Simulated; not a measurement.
A geometry from early in the relaxation of the (111) surface of silicon, Br on every top atom (bottom of the slab: 1 H on 1 bottom site).

```yaml
crystal:
  lattice:
    - [3.86787, 0.00000, 0.00000]
    - [-1.93394, 3.34968, 0.00000]
    - [0.00000, 0.00000, 30.50000]
  atoms:
    - { symbol: Si, position: [0.00000, 0.00000, 0.31813] }
    - { symbol: Si, position: [0.33333, 0.66667, 0.34402] }
    - { symbol: Si, position: [0.33333, 0.66667, 0.42168] }
    - { symbol: Si, position: [0.66667, 0.33333, 0.44756] }
    - { symbol: Si, position: [0.66667, 0.33333, 0.52522] }
    - { symbol: Si, position: [0.00000, 0.00000, 0.55111] }
    - { symbol: Si, position: [0.00000, 0.00000, 0.62877] }
    - { symbol: Si, position: [0.33333, 0.66667, 0.65465] }
    - { symbol: H, position: [0.00000, 0.00000, 0.26961] }
    - { symbol: Br, position: [0.33333, 0.66667, 0.73039] }
```

Set-up: 10 atoms, 14.1 Å thick at the start with caps and adatoms; mesh 8x8x1; 0.025 eV smearing; dipole correction on; one frame; symmetry of the start imposed; no spin, no spin-orbit, no U.

### Question
Which of the free atoms feel forces over three tenths of the largest in PBE, and what are they? Held atoms (counted from 1): 1, 2.

### Answer


| atom | Fx (eV/Å) | Fy | Fz |
|---|---|---|---|
| Br10 | 0.00 | 0.00 | -0.85 |
| Si8 | 0.00 | 0.00 | 0.61 |
| H9 | 0.00 | 0.00 | -0.40 |
